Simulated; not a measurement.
The starting structures come from a database of crystals and need not be the phases stable at ambient conditions.

 Where the default PAW files enter, the runs use the earlier of the program's two default sets.

# Evanescent states of SrAlSiH (P3m1, not sure to be the ambient phase, 4 atoms a cell, 19.2 Å³ an atom, -2 GPa at this level) along the normal of (001)

The numbers are results of PBEsol (plane waves, PAW), not measurements.

No gap correction and no spin-orbit coupling.

Energies count from the valence-band top; κ is the least over a 12×12 mesh across the current.

| E (eV) | κ (1/Å) | where |
|---|---|---|
| 0.03 | 0.051 | Γ |
| 0.07 | 0.087 | Γ |
| 0.12 | [?] | Γ |
| 0.17 | [?] | Γ |
| 0.23 | [?] | Γ |
| 0.28 | [?] | off Γ |
| 0.33 | [?] | off Γ |
| 0.38 | [?] | off Γ |
| 0.42 | [?] | off Γ |
| 0.47 | 0.094 | off Γ |
| 0.53 | 0.062 | off Γ |

**Question.** Fill in the missing entries.

**Answer.** 
- 0.12, κ (1/Å): 0.111
- 0.17, κ (1/Å): 0.130
- 0.23, κ (1/Å): 0.145
- 0.28, κ (1/Å): 0.154
- 0.33, κ (1/Å): 0.143
- 0.38, κ (1/Å): 0.131
- 0.42, κ (1/Å): 0.115
